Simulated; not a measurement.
Input and output of a self-consistent single point for a (001) slab of CdF2 (cut from a parent of space group no. 225; 12 atoms in the cell) (unnamed code).

Computed with RPBE-D3BJ-ATM, PAW files made with PBE (plane waves; the unnamed code).

```
CELL_PARAMETERS angstrom
      3.84470     0.00000     0.00000
     -3.84470     3.84470     0.00000
      0.00000     0.00000    25.45180
ATOMIC_POSITIONS crystal
  Cd 0.00000 0.00000 0.47347
  Cd 0.00000 0.50000 0.36737
  Cd 0.00000 0.00000 0.68568
  Cd 0.00000 0.50000 0.57958
  F  0.50000 0.00000 0.42042
  F  0.50000 0.50000 0.42042
  F  0.50000 0.50000 0.31432
  F  0.50000 0.00000 0.31432
  F  0.50000 0.00000 0.63263
  F  0.50000 0.50000 0.63263
  F  0.50000 0.50000 0.52653
  F  0.50000 0.00000 0.52653
```

Reference input (self-consistent single point, DFT, LDA (PW92), plane waves, PAW files made with PBE): basis.ecutwfc = 420 eV; kpoints.mp_grid.grid = 5 5 1; hamiltonian.xc = lda; hamiltonian.pseudopotentials = {kind: paw} (the program's default PAW files); scf.occupations.method = cold; scf.occupations.width = 0.136 eV. This run's input differs from it in these lines:

Unnamed-code input:
```diff
@@ -23,3 +23,4 @@
 hamiltonian:
-  xc: lda
+  xc: rpbe
+  dispersion: d3bjatm
   pseudopotentials: { paw: { folder: ./paw }, kind: paw }
```

Output (repeated stretches shortened):

```
SCF iter   1: F=—  HF=-39550.623772 eV  |F-HF|=—  |Δ(HF+E_count)|=         —  Δρ=8.57e-2  dr2=5.94e1  ethr=3.10e-3  ⟨swp⟩=6.0  Hψ=1814  notcnv=0  defer=12
all-band conjugate gradients solve this SCF's bands
preconditioner: auto → Resta (q_TF=auto, 2.303 Å⁻¹)
SCF iter   2: F=—  HF=-39580.666110 eV  |F-HF|=—  |Δ(HF+E_count)|=    3.00e1  S|Δr|=    0.00e0  Δρ=2.88e-1  dr2=3.15e3  ethr=3.10e-3  ⟨swp⟩=6.7  Hψ=1165  notcnv=0  defer=43  recentre
   [... lines left out ...]
SCF iter  15: F=—  HF=-39539.132158 eV  |F-HF|=—  |Δ(HF+E_count)|=   2.25e-7  S|Δr|=    0.00e0  Δρ=1.50e-5  dr2=1.72e-6  ethr=2.65e-9  ⟨swp⟩=2.0  Hψ=576  notcnv=0  defer=44
SCF iter  16: F=—  HF=-39539.132158 eV  |F-HF|=—  |Δ(HF+E_count)|=   3.19e-7  S|Δr|=    0.00e0  Δρ=5.55e-6  dr2=2.16e-7  ethr=1.26e-9  ⟨swp⟩=2.0  Hψ=488  notcnv=0  defer=44
SCF iter  17: F=-39539.132159 eV  HF=-39539.132159 eV  |F-HF|=3.38e-8  |Δ(HF+E_count)|=   3.24e-7  S|Δr|=    0.00e0  Δρ=2.43e-6  dr2=6.38e-8  ethr=7.35e-11  ⟨swp⟩=19.5  Hψ=2943  notcnv=0
SCF 1 converged in 17 iterations: F = -39539.132159 eV  dr2 = 6.38e-8
Stability not checked (fill_not_monotonic)
Free energy (F): -39539.132159 eV
Internal energy: -39539.132339 eV  (E = F + TS)
E sigma→0 (E₀):  -39539.132219 eV
Entropy (-TS):   0.000180 eV (0.015 meV/atom)
Fermi energy:    -0.715035 eV
--- Forces (eV/Å), atoms counted from 1 ---
  atom   1  Cd    -0.00000000     0.00000000    -1.03973123
  atom   2  Cd    -0.00000000     0.00000000    -0.93600416
  atom   3  Cd    -0.00000000     0.00000000    -0.80909391
  atom   4  Cd    -0.00000000     0.00000000    -1.13424502
   [... lines left out ...]
  atom  12  F      0.00000000     0.00000000     0.52862809
--- Stress (GPa, compression-positive) ---
       -1.005832      -0.000000       0.000000
       -0.000000      -1.005832      -0.000000
        0.000000      -0.000000      -0.606111
  P = ⅓ Tr σ = -0.8726 GPa (-8.726 kbar)
  The stress holds the Pulay correction. Without it, at fixed plane waves, as pw.x and ABINIT print it: P = -1.0084 GPa
```

The run converged in 17 iterations. Against the reference run the largest force goes from 1.385 to 1.134 eV/Å.

The starting cell comes from a database of computed structures (which also holds hypothetical and non-ambient phases and stackings), without a prior relaxation at this level. The slab is cut from that crystal, and its faces are unrelaxed. Its lattice was rescaled in the plane by a random factor within 2.5 % of one. Spin polarisation is off, though cut faces can carry moments; the slab shows no gap. The two faces of this cut differ, and no dipole correction was used. Forces in this geometry exceed 1 eV/Å.
